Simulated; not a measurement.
# CoSi2 under a change: biaxial strain +2.49 %, plane normal [001]

The reference is a hypothetical AlB2-type cell of CoSi2, not the cubic fluorite-type structure of the real compound (space group P6/mmm, No. 191; a = 4.120 Å, c = 2.479 Å; relaxed with 0.1 eV smearing). Axes: x lies along a and z along c of the hexagonal cell.

Now apply this change: tensile biaxial strain of 2.49 % in the plane normal to [001], as in epitaxy on a mismatched substrate; the out-of-plane cell vector and the atoms relax.

Computed with PBEsol (plane waves to 420 eV, PAW, no spin-orbit coupling). k-mesh 16×16×23 (Γ-centred); smearing 0.1 eV (Fermi–Dirac).

- Volume per atom: 12.61 Å³ (base 12.15 Å³)
- Shortest interatomic distance: 2.438 Å (base 2.378 Å)
- Band gap: zero (base zero)
- Out-of-plane strain: -1.19 %
- Ratio −ε⊥/ε∥: 0.48
- Mean in-plane stress (compression positive): -7.3 GPa

Final structure (turned so that z lies along the plane normal):

```
CELL_PARAMETERS angstrom
      4.22215     0.00000     0.00000
      2.11107     3.65649     0.00000
      0.00000     0.00000     2.44961
ATOMIC_POSITIONS crystal
  Co 0.00000 0.00000 0.00000
  Si 0.33333 0.33333 0.50000
  Si 0.66667 0.66667 0.50000
```

Cost of the whole job for the changed cell (relaxation, final SCF and bands): around 70 core-seconds (rough).

Relaxations keep the symmetry of their start, so a distortion to a lower symmetry or another phase is not found. Starting moments died away in a run here; a magnetic solution may still exist. Run without spin polarisation: CoSi2.

The program is an electronic-structure code.
